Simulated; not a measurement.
An input for (CdS)11/(CdSe)7 zinc blende (110) superlattice on CdSe (CdS and CdSe held in this type, which need not be the stable form):

Input:
```yaml
crystal:
  lattice:
    - [4.38166118, 0.0, 0.0]
    - [0.0, 6.194813743, 0.0]
    - [0.0, 0.0, 37.653710161]
  atoms:
    - { symbol: Cd, position: [0.0, 0.0, 0.0] }
    - { symbol: S, position: [0.5, 0.25, 0.0] }
    - { symbol: Cd, position: [0.5, 0.5, 0.0538831] }
    - { symbol: S, position: [0.0, 0.75, 0.0538831] }
    - { symbol: Cd, position: [0.0, 0.0, 0.1077663] }
    - { symbol: S, position: [0.5, 0.25, 0.1077663] }
    - { symbol: Cd, position: [0.5, 0.5, 0.1616494] }
    - { symbol: S, position: [0.0, 0.75, 0.1616494] }
    - { symbol: Cd, position: [0.0, 0.0, 0.2155325] }
    - { symbol: S, position: [0.5, 0.25, 0.2155325] }
    - { symbol: Cd, position: [0.5, 0.5, 0.2694156] }
    - { symbol: S, position: [0.0, 0.75, 0.2694156] }
    - { symbol: Cd, position: [0.0, 0.0, 0.3232988] }
    - { symbol: S, position: [0.5, 0.25, 0.3232988] }
    - { symbol: Cd, position: [0.5, 0.5, 0.3771819] }
    - { symbol: S, position: [0.0, 0.75, 0.3771819] }
    - { symbol: Cd, position: [0.0, 0.0, 0.431065] }
    - { symbol: S, position: [0.5, 0.25, 0.431065] }
    - { symbol: Cd, position: [0.5, 0.5, 0.4849481] }
    - { symbol: S, position: [0.0, 0.75, 0.4849481] }
    - { symbol: Cd, position: [0.0, 0.0, 0.5388313] }
    - { symbol: S, position: [0.5, 0.25, 0.5388313] }
    - { symbol: Cd, position: [0.5, 0.5, 0.5948647] }
    - { symbol: Se, position: [0.0, 0.75, 0.5948647] }
    - { symbol: Cd, position: [0.0, 0.0, 0.6530483] }
    - { symbol: Se, position: [0.5, 0.25, 0.6530483] }
    - { symbol: Cd, position: [0.5, 0.5, 0.711232] }
    - { symbol: Se, position: [0.0, 0.75, 0.711232] }
    - { symbol: Cd, position: [0.0, 0.0, 0.7694156] }
    - { symbol: Se, position: [0.5, 0.25, 0.7694156] }
    - { symbol: Cd, position: [0.5, 0.5, 0.8275993] }
    - { symbol: Se, position: [0.0, 0.75, 0.8275993] }
    - { symbol: Cd, position: [0.0, 0.0, 0.8857829] }
    - { symbol: Se, position: [0.5, 0.25, 0.8857829] }
    - { symbol: Cd, position: [0.5, 0.5, 0.9439666] }
    - { symbol: Se, position: [0.0, 0.75, 0.9439666] }
basis:
  ecutwfc: 420
  ecutrho_ratio: 4
  xc_grid: 2
kpoints:
  mp_grid: { grid: [6, 4, 1] }
hamiltonian:
  xc: pbe
  dispersion: none
  pseudopotentials: { kind: paw }
scf:
  n_extra_bands: 33
  occupations: { method: fermi_dirac, width: 0.01 }
output:
  forces: true
  stress: true
  eigenstates:
    kpoints:
      - [0, 0, 0]
      - [0, 0, 0.5]
      - [0.5, 0.5, 0]
      - [0.5, 0, 0]
      - [0, 0.5, 0]
    e_range: [-4.0, 6.0]
    localisation: true
relax:
  f_tol: 0.02
  max_steps: 60
  cell: { fix: [a, b, angles], stress_tol: 0.08 }
```

Method: PBE (plane waves to 420 eV, PAW). Scalar-relativistic, without spin–orbit coupling. Its k-point mesh 6×4×1, Fermi–Dirac width 0.01 eV.

### Question
What does the end of the output print (band table and long remarks left out, numbers rounded to eight decimals)?

### Answer
```
SCF converged after 4 iterations
Free energy (F): -196809.079959 eV
Harris-Foulkes:  -196809.079959 eV  (|F-HF|=7.86e-10)
Internal energy: -196809.079959 eV  (E = F + TS)
E sigma→0 (E₀):  -196809.079959 eV
Fermi energy:    6.514341 eV
--- Per-component energies (eV) ---
  E_band       = -12299.629987
  E_kinetic    = 11065.497628
  E_local      = -112907.350057  (includes V_loc(G=0)·N_el)
  E_nonlocal   = -3249.971988
  E_hartree    = 53333.228642
  E_xc         = -4964.002566
  E_vxc        = -5617.574484  (∫ρ·V_xc dr)
  E_paw        = -93489.092609  (= ΣΔE_a)
  E_vpaw       = -8256.682928  (= ΣTr[D̂ρ^β])
  E_aug_tail   = -0.004071  (compensation charges beyond the density's cutoff)
  E_ewald      = -46597.384939
  E_smearing   = 0.000000  (= −TS)
  E_closure    = 0.000000  (closes the sum)
  Σ components = -196809.079959   (vs F -196809.079959, Δ=0.00e0)
--- Forces (eV/Å), atoms counted from 1 ---
  atom   1  Cd     0.00000000    -0.00344444     0.00543678
  atom   2  S     0.00000000     0.00277418    -0.00659961
  atom   3  Cd     0.00000000     0.00390660     0.00525307
  atom   4  S     0.00000000    -0.00317779    -0.01207227
  atom   5  Cd     0.00000000     0.00311215     0.00417859
  atom   6  S      0.00000000    -0.00074271    -0.00207971
  atom   7  Cd     0.00000000     0.00359874     0.00203829
  atom   8  S      0.00000000    -0.00086555     0.00390392
  atom   9  Cd     0.00000000    -0.00046398    -0.00081718
  atom  10  S      0.00000000     0.00100161    -0.00150424
  atom  11  Cd     0.00000000     0.00268618     0.00000000
  atom  12  S      0.00000000    -0.00025157    0.00000000
  atom  13  Cd     0.00000000    -0.00046398     0.00081718
  atom  14  S      0.00000000     0.00100161     0.00150424
  atom  15  Cd     0.00000000     0.00359874    -0.00203829
  atom  16  S      0.00000000    -0.00086555    -0.00390392
  atom  17  Cd     0.00000000     0.00311215    -0.00417859
  atom  18  S      0.00000000    -0.00074271     0.00207971
  atom  19  Cd     0.00000000     0.00390660    -0.00525307
  atom  20  S      0.00000000    -0.00317779     0.01207227
  atom  21  Cd     0.00000000    -0.00344444    -0.00543678
  atom  22  S      0.00000000     0.00277418     0.00659961
  atom  23  Cd     0.00000000    -0.00124569    -0.00219618
  atom  24  Se    0.00000000    -0.00268034    -0.00021901
  atom  25  Cd    0.00000000    -0.00181685     0.00173432
  atom  26  Se     0.00000000     0.00190225     0.00053704
  atom  27  Cd    0.00000000    -0.00326871    -0.00169259
  atom  28  Se     0.00000000     0.00102479    -0.00081191
  atom  29  Cd     0.00000000    -0.00027349    0.00000000
  atom  30  Se     0.00000000    -0.00138783    0.00000000
  atom  31  Cd    0.00000000    -0.00326871     0.00169259
  atom  32  Se     0.00000000     0.00102479     0.00081191
  atom  33  Cd    0.00000000    -0.00181685    -0.00173432
  atom  34  Se     0.00000000     0.00190225    -0.00053704
  atom  35  Cd     0.00000000    -0.00124569     0.00219618
  atom  36  Se    0.00000000    -0.00268034     0.00021901
  max |Σ_I F_I| component: 1.84e-6 eV/Å
--- Stress (GPa, compression-positive) ---
       -2.563841       0.000000      0.000000
        0.000000      -1.868782      0.000000
       0.000000      0.000000       0.006670
  P = ⅓ Tr σ = -1.4753 GPa (-14.753 kbar)
--- Relaxed structure (4 steps of the walk, 4 accepted, 1 SCFs on fresh bases) ---
  F+E_penalty+E_count = -196809.07995928 eV   max|allowed force component| = 1.207e-2 eV/Å   (the final SCF, on the basis selected at the relaxed cell)
  cell:  # Å, volume = 1018.1002 Å³
    - [4.38166118, 0.0, 0.0]
    - [0.0, 6.19481374, 0.0]
    - [0.0, 0.0, 37.50796283]
  atoms:
    - { symbol: Cd, position: [0.0, 0.01298729, 0.00114051] }
    - { symbol: S, position: [0.5, 0.24547501, 0.00075769] }
    - { symbol: Cd, position: [0.5, 0.51176443, 0.05417049] }
    - { symbol: S, position: [0.0, 0.74696604, 0.05452966] }
    - { symbol: Cd, position: [0.0, 0.01091007, 0.10823156] }
    - { symbol: S, position: [0.5, 0.24720107, 0.10796713] }
    - { symbol: Cd, position: [0.5, 0.51007163, 0.16181365] }
    - { symbol: S, position: [0.0, 0.74660861, 0.16187749] }
    - { symbol: Cd, position: [0.0, 0.01004961, 0.21566766] }
    - { symbol: S, position: [0.5, 0.24646401, 0.21561769] }
    - { symbol: Cd, position: [0.5, 0.50987078, 0.26941563] }
    - { symbol: S, position: [0.0, 0.74633408, 0.26941563] }
    - { symbol: Cd, position: [0.0, 0.01004961, 0.32316361] }
    - { symbol: S, position: [0.5, 0.24646401, 0.32321357] }
    - { symbol: Cd, position: [0.5, 0.51007163, 0.37701762] }
    - { symbol: S, position: [0.0, 0.74660861, 0.37695378] }
    - { symbol: Cd, position: [0.0, 0.01091007, 0.43059971] }
    - { symbol: S, position: [0.5, 0.24720107, 0.43086414] }
    - { symbol: Cd, position: [0.5, 0.51176443, 0.48466077] }
    - { symbol: S, position: [0.0, 0.74696604, 0.48430161] }
    - { symbol: Cd, position: [0.0, 0.01298729, 0.53769076] }
    - { symbol: S, position: [0.5, 0.24547501, 0.53807357] }
    - { symbol: Cd, position: [0.5, 0.49221340, 0.59358941] }
    - { symbol: Se, position: [0.0, 0.74529714, 0.59421259] }
    - { symbol: Cd, position: [0.0, -0.00648219, 0.65278625] }
    - { symbol: Se, position: [0.5, 0.24447428, 0.65241548] }
    - { symbol: Cd, position: [0.5, 0.49410259, 0.71088847] }
    - { symbol: Se, position: [0.0, 0.74402893, 0.71113343] }
    - { symbol: Cd, position: [0.0, -0.00517768, 0.76941563] }
    - { symbol: Se, position: [0.5, 0.24470897, 0.76941563] }
    - { symbol: Cd, position: [0.5, 0.49410259, 0.82794279] }
    - { symbol: Se, position: [0.0, 0.74402893, 0.82769783] }
    - { symbol: Cd, position: [0.0, -0.00648219, 0.88604501] }
    - { symbol: Se, position: [0.5, 0.24447428, 0.88641578] }
    - { symbol: Cd, position: [0.5, 0.49221340, 0.94524186] }
    - { symbol: Se, position: [0.0, 0.74529714, 0.94461868] }
```

Cost: roughly 13 core-minutes.
